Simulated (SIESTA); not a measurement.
**Variants of one calculation on Ti2P (P-62m, 9 atoms in the cell)**

```xyz
9
Lattice="6.4590 0.0000 0.0000 -3.2295 5.5937 0.0000 0.0000 0.0000 3.4289" Properties=species:S:1:pos:R:3 pbc="T T T"
Ti    -0.8202     1.4206     1.7144
Ti     1.6404     0.0000     1.7144
Ti     2.4093     4.1730     1.7144
Ti     3.8214     0.0000     0.0000
Ti     1.3188     2.2842     0.0000
Ti    -1.9107     3.3094     0.0000
P      0.0000     0.0000     0.0000
P      3.2295     1.8646     1.7144
P      0.0000     3.7291     1.7144
```

Base run A: GGA PBEsol, numerical atomic orbitals DZP, PseudoDojo PBEsol standard norm-conserving potentials (rewritten from UPF to PSML) (SIESTA), self-consistent single point.

Its settings: XC.functional = GGA; XC.authors = PBEsol; potentials = PseudoDojo PBEsol standard; PAO.BasisSize = DZP; PAO.EnergyShift = 0.01 Ry; MeshCutoff = 400 Ry; kgrid.MonkhorstPack = 5 5 8; OccupationFunction = MP; OccupationMPOrder = 1; ElectronicTemperature = 1160.45 K; MaxSCFIterations = 150; SCF.Mixer.Method = Broyden; SCF.Mixer.Weight = 0.1; SCF.Mixer.History = 6; SCF.DM.Tolerance = 1.0E-05.

The starting cell comes from a database of computed structures (which also holds hypothetical and non-ambient phases and stackings), without a prior relaxation at this level. Its lattice was rescaled by a random factor within 2.5 % of one. Spin polarisation is off; with an odd number of electrons in the cell that forces a metal, and a magnetic state may lie lower. Values carry the incompleteness of an atom-centred basis. In the base run, with a pressure of about 6 GPa the cell is away from its equilibrium volume at this level.

ΔF is the free energy per atom less that of run A. 

Runs:
- B: ElectronicTemperature: 1160.45 K → 580.23 K
- C: MeshCutoff: 400 Ry → 240 Ry
- D: kgrid.MonkhorstPack: 5 5 8 → 8 8 13
- E: 2 x 1 x 1 supercell, mesh divided and rounded up; kgrid.MonkhorstPack: 5 5 8 → 3 5 8
- F: lattice scaled by 0.97; MeshCutoff: 400 Ry → 240 Ry
- G: MeshCutoff: 400 Ry → 300 Ry
- H: PAO.SoftDefault: default → false
- I: MaxSCFIterations: 150 → 300; SCF.Mixer.History: 6 → 2

```tsv
run	ΔF (meV/atom)	pressure (GPa)	largest force (eV/Å)	k-points	valence electrons
A	0.00	6.39	0.030	103	87
B	-0.08	6.39	0.033	103	87
C	-0.74	6.28	0.020	103	87
D	1.41	6.42	0.016	424	87
E	0.55	6.40	0.035	62	174
F	122.8	28.13	0.251	103	87
G	-0.33	6.46	0.030	103	87
H	10.1	6.78	0.068	103	87
I	0.00	6.39	0.030	103	87
```

Run F against A: The free energy goes up by 123 meV/atom, the pressure goes from 6.39 to 28.13 GPa and the largest force goes from 0.030 to 0.251 eV/Å.

Run C against A: The free energy stays essentially unchanged (within 1 meV/atom), the pressure goes from 6.39 to 6.28 GPa and the largest force goes from 0.030 to 0.020 eV/Å.

Run E against A: The free energy is nearly the same (within 1 meV/atom), the pressure hardly changes (6.39 to 6.40 GPa) and the largest force goes from 0.030 to 0.035 eV/Å.
